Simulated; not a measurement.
**LaGaO$_{3}$ (space group R-3c, No. 167)**

```
CELL_PARAMETERS angstrom
      2.76127     1.59422     4.42450
     -2.76127     1.59422     4.42450
      0.00000    -3.18845     4.42450
ATOMIC_POSITIONS crystal
  La 0.25000 0.25000 0.25000
  La 0.75000 0.75000 0.75000
  Ga 0.00000 0.00000 0.00000
  Ga 0.50000 0.50000 0.50000
  O  0.75000 0.18459 0.31541
  O  0.25000 0.81541 0.68459
  O  0.31541 0.75000 0.18459
  O  0.68459 0.25000 0.81541
  O  0.18459 0.31541 0.75000
  O  0.81541 0.68459 0.25000
```

Level of theory: PBEsol, no SOC. Γ-centred 7×7×7 mesh, Fermi–Dirac width 0.05 eV.

| Quantity | Result |
|---|---|
| Volume per atom | 11.69 Å³ |
| Density | 7.29 g/cm³ |
| Band gap | 3.70 eV, indirect, from a point on the Γ–S₀ line (0.86 of the way to S₀) → Γ |
| Electron mass | 0.37 mₑ along c, 0.59 mₑ across |
| Total energy | -2318.634 eV/atom (σ→0; compares only within this code and set-up) |

Effective masses come from finite differences of ±0.01 Å⁻¹. Stability against distortions was not tested.
